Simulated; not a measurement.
## ZrSe2, element substitutions

The reference is ZrSe$_{2}$ in the CdI2 type structure (space group P-3m1, No. 164; a = 3.735 Å, c = 6.032 Å; layered, stacked along the Cartesian z axis).

Each row replaces one element on all its sites; cell and atoms are relaxed.

All numbers come from PBE-D3(BJ) (PAW; 420 eV plane waves; no SOC).

```
change       density  c/a ratio
-------  -----------  ---------
base      5.68 g/cm³      1.615
Se → Ge   6.62 g/cm³      1.434
Se → As   7.06 g/cm³      1.876
Se → O    4.82 g/cm³      1.410
Se → Pt  14.00 g/cm³      1.532
```

No phonon test of stability was made. As relaxed here, ZrGe2, ZrAs2, ZrO2 and ZrPt2 are hypothetical phases, not in the database extracts checked. The final runs are not spin-polarised. ZrGe2 and ZrAs2 have a high density of states at the Fermi level and may be magnetic at this level.
